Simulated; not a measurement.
Antifluorite K2S, treated with r²SCAN0 (plane waves, PAW).

Run with plane-wave cutoff 520 eV, 6×6×6 k mesh, Fermi–Dirac smearing 0.01 eV, scalar-relativistic PAW data made under PBE.

Computed at the level's own relaxed cell.

### Question
What does this level give for the smallest direct gap on the k points sampled, band gap and pressure derivative B′ of the bulk modulus?

### Answer

- smallest direct gap on the k points sampled = 4.38 eV
- band gap = 4.18 eV (on the SCF k mesh) (indirect)
- pressure derivative B′ of the bulk modulus = 4.4

Cost on a shared machine: about 16 core-minutes (a rough figure).

The program is a first-principles code.
